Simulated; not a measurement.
Consider the following.

End structure of a Mo slab with (100) faces (9 atoms a cell, 9 planes), at the in-plane lattice given:

```
CELL_PARAMETERS angstrom
      3.15000     0.00000     0.00000
      0.00000     3.15000     0.00000
      0.00000     0.00000    30.00000
ATOMIC_POSITIONS crystal
  Mo 0.00000 0.00000 0.27034
  Mo 0.50000 0.50000 0.31697
  Mo 0.00000 0.00000 0.37131
  Mo 0.50000 0.50000 0.42382
  Mo 0.00000 0.00000 0.47667
  Mo 0.50000 0.50000 0.52951
  Mo 0.00000 0.00000 0.58203
  Mo 0.50000 0.50000 0.63636
  Mo 0.00000 0.00000 0.68300
```

Slab: 9 atoms; k 9x9x1, smearing 0.1 eV, dipole-corrected; all atoms relaxed; start symmetry kept, larger cells not searched; no spin, no spin-orbit, no U.

Problem. What is the computed work function of the top face (unnamed code with PBE)?

Solution. 3.89 eV
